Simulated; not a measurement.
Start of a relaxation of rhombohedral Sb (0 0 1) on silicon (1 1 1) (film strained to the substrate, faces as cut), prepared with a machine-learned potential:

```
CELL_PARAMETERS angstrom
      7.73575     0.00000    -0.03002
      3.86787     6.69935    -0.00530
      3.59269     1.99653    28.03861
ATOMIC_POSITIONS crystal
  Si 0.14682 0.10492 0.03698
  Si 0.80284 0.19002 0.03930
  Si 0.20543 0.61456 0.03649
  Si 0.71604 0.53354 0.03724
  Si 0.19752 0.08478 0.11834
  Si 0.70561 0.09238 0.11684
  Si 0.19885 0.58562 0.11867
  Si 0.69792 0.58363 0.11851
  Si 0.85661 0.74815 0.14416
  Si 0.35760 0.74418 0.14653
  Si 0.85899 0.24498 0.14974
  Si 0.36205 0.24289 0.14410
  Si 0.83588 0.72015 0.22943
  Si 0.33557 0.71927 0.23056
  Si 0.83569 0.21889 0.23257
  Si 0.33716 0.21897 0.22933
  Si 0.49279 0.37803 0.25856
  Si 0.99629 0.37840 0.25834
  Si 0.49505 0.87768 0.25762
  Si 0.99504 0.87570 0.25871
  Si 0.46995 0.35204 0.34265
  Si 0.97334 0.35151 0.34266
  Si 0.47194 0.85167 0.34171
  Si 0.97288 0.84963 0.34287
  Si 0.13165 0.00898 0.37019
  Si 0.63054 0.00930 0.36944
  Si 0.12934 0.50897 0.37262
  Si 0.63083 0.51005 0.36946
  Si 0.10998 0.98154 0.45451
  Si 0.60736 0.98427 0.45305
  Si 0.10138 0.48366 0.45956
  Si 0.60781 0.48260 0.45313
  Si 0.74835 0.64774 0.48575
  Si 0.26923 0.64054 0.48308
  Si 0.76877 0.14005 0.48106
  Si 0.26833 0.13802 0.48336
  Si 0.57578 0.70090 0.56318
  Si 0.32249 0.61055 0.56435
  Si 0.75525 0.10069 0.56351
  Si 0.31547 0.04084 0.56503
  Sb 0.06350 0.45766 0.99104
  Sb 0.70138 0.10890 0.96535
  Sb 0.39602 0.78309 0.99201
  Sb 0.71823 0.78172 0.88882
  Sb 0.40616 0.42948 0.89518
  Sb 0.02392 0.11856 0.89501
  Sb 0.74539 0.83331 0.70907
  Sb 0.44446 0.51515 0.70744
  Sb 0.07742 0.18316 0.71653
  Sb 0.76851 0.55170 0.63914
  Sb 0.40976 0.26042 0.60798
  Sb 0.06146 0.92868 0.61116
  Sb 0.73180 0.46882 0.83833
  Sb 0.38114 0.12977 0.84624
  Sb 0.07876 0.77964 0.84394
  Sb 0.08980 0.50340 0.75726
  Sb 0.73227 0.15135 0.75993
  Sb 0.39498 0.83247 0.76623
```

Computed with PBE (plane waves to 420 eV, PAW). Scalar-relativistic, without spin–orbit coupling; the runs are not spin-polarised. Its k-point mesh 4×4×1, Fermi–Dirac width 0.05 eV.

Held fixed: cell quantities a, b, gamma; free forces relaxed under 0.04 eV/Å.

Task: What does it relax into, and how much energy is released?

Result: The energy falls by 2.282 eV, and the end has space group P1.

```
CELL_PARAMETERS angstrom
      7.73577    -0.00003    -0.02366
      3.86805     6.69909     0.04687
      3.61527     2.20178    27.91626
ATOMIC_POSITIONS crystal
  Si 0.15149 0.11636 0.03936
  Si 0.80705 0.20696 0.04183
  Si 0.12949 0.70085 0.02585
  Si 0.71430 0.55303 0.03631
  Si 0.18796 0.11684 0.12030
  Si 0.69330 0.12511 0.11851
  Si 0.16818 0.63404 0.11188
  Si 0.68488 0.61046 0.11818
  Si 0.83552 0.78020 0.14462
  Si 0.34031 0.77167 0.14463
  Si 0.84856 0.27323 0.15164
  Si 0.34513 0.28765 0.14085
  Si 0.81515 0.74786 0.22978
  Si 0.31713 0.74443 0.22989
  Si 0.81875 0.24461 0.23513
  Si 0.31872 0.25178 0.22680
  Si 0.47325 0.40306 0.25899
  Si 0.98133 0.40457 0.25855
  Si 0.47343 0.90826 0.25707
  Si 0.97774 0.89808 0.25964
  Si 0.44683 0.37431 0.34345
  Si 0.95719 0.37126 0.34303
  Si 0.45413 0.87668 0.34281
  Si 0.95606 0.86716 0.34454
  Si 0.11337 0.02777 0.37162
  Si 0.61496 0.03270 0.37204
  Si 0.10850 0.52543 0.37504
  Si 0.61319 0.52916 0.36787
  Si 0.09307 0.99634 0.45668
  Si 0.59491 0.00849 0.45728
  Si 0.07892 0.49251 0.46062
  Si 0.58579 0.50332 0.45185
  Si 0.73051 0.66513 0.48331
  Si 0.24705 0.64933 0.48224
  Si 0.75527 0.16797 0.48761
  Si 0.25555 0.14576 0.48602
  Si 0.56033 0.68878 0.55991
  Si 0.30743 0.59507 0.56333
  Si 0.75642 0.17165 0.57409
  Si 0.31072 0.02777 0.56752
  Sb 0.06477 0.45151 0.98608
  Sb 0.80480 0.99250 0.97992
  Sb 0.39625 0.80656 0.98825
  Sb 0.75426 0.72598 0.89197
  Sb 0.42430 0.38488 0.89523
  Sb 0.07164 0.05508 0.89879
  Sb 0.79884 0.78257 0.70819
  Sb 0.48397 0.45600 0.70082
  Sb 0.14122 0.12165 0.70906
  Sb 0.80165 0.42906 0.62118
  Sb 0.40159 0.24395 0.61385
  Sb 0.07790 0.89204 0.61605
  Sb 0.77329 0.40971 0.83989
  Sb 0.45567 0.08603 0.83824
  Sb 0.10946 0.73865 0.84292
  Sb 0.10256 0.43111 0.76330
  Sb 0.77660 0.10282 0.75974
  Sb 0.45470 0.76190 0.75972
```
